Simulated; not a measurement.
Hf: response to strain

Consider Hf in the hcp (Mg type) structure (space group P6_3/mmc, No. 194; a = 3.198 Å, c = 5.049 Å; relaxed with 0.1 eV smearing). Axes: x lies along a and z along c of the hexagonal cell.

Strains are applied to the cell and any free atomic positions relax; under biaxial strain the out-of-plane vector relaxes too.

All numbers come from r2SCAN (PAW, scalar-relativistic without spin-orbit coupling).

Notes on the quantities. pressure: mean of the normal stresses, compression positive.

```json
[
 {"case": "base", "pressure": "0.0 GPa", "volume per atom": "22.36 Å³"},
 {"case": "biaxial strain −3.00 %, plane normal [001], relaxed out of plane", "pressure": "4.8 GPa", "volume per atom": "21.46 Å³"},
 {"case": "biaxial strain −2.50 %, plane normal [001], relaxed out of plane", "pressure": "4.0 GPa", "volume per atom": "21.61 Å³"},
 {"case": "biaxial strain −2.00 %, plane normal [001], relaxed out of plane", "pressure": "3.1 GPa", "volume per atom": "21.76 Å³"},
 {"case": "biaxial strain −1.50 %, plane normal [001], relaxed out of plane", "pressure": "2.3 GPa", "volume per atom": "21.91 Å³"},
 {"case": "biaxial strain −1.00 %, plane normal [001], relaxed out of plane", "pressure": "…", "volume per atom": "…"},
 {"case": "biaxial strain −0.50 %, plane normal [001], relaxed out of plane", "pressure": "0.8 GPa", "volume per atom": "22.21 Å³"}
]
```

Task: What belongs in the blanks?

Result: 
- biaxial strain −1.00 %, plane normal [001], relaxed out of plane, pressure: 1.5 GPa
- biaxial strain −1.00 %, plane normal [001], relaxed out of plane, volume per atom: 22.06 Å³

No phonon test of stability was made. The final runs are not spin-polarised.
